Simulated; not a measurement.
# A computed series for BN: response to strain

Take BN in the wurtzite structure (space group P6_3mc, No. 186; a = 2.523 Å, c = 4.175 Å) as the base. Axes: x lies along a and z along c of the hexagonal cell.

Strains are applied to the cell and any free atomic positions relax.

All numbers come from plane-wave PAW DFT at the LDA level (unnamed code 420 eV), no spin-orbit coupling.

Candidates:
(a) uniaxial strain ε_zz = −0.60 %
(b) uniaxial strain ε_zz = −2.40 %
(c) uniaxial strain ε_zz = −1.20 %
(d) uniaxial strain ε_zz = −3.00 %

Notes on the quantities. energy relative to the base: free energy F.

Problem. Order them by energy relative to the base, highest first.

Solution. (d) uniaxial strain ε_zz = −3.00 % (+19 meV/atom), (b) uniaxial strain ε_zz = −2.40 % (+12 meV/atom), (c) uniaxial strain ε_zz = −1.20 % (+2.9 meV/atom), (a) uniaxial strain ε_zz = −0.60 % (+0.7 meV/atom)

No phonon test of stability was made.
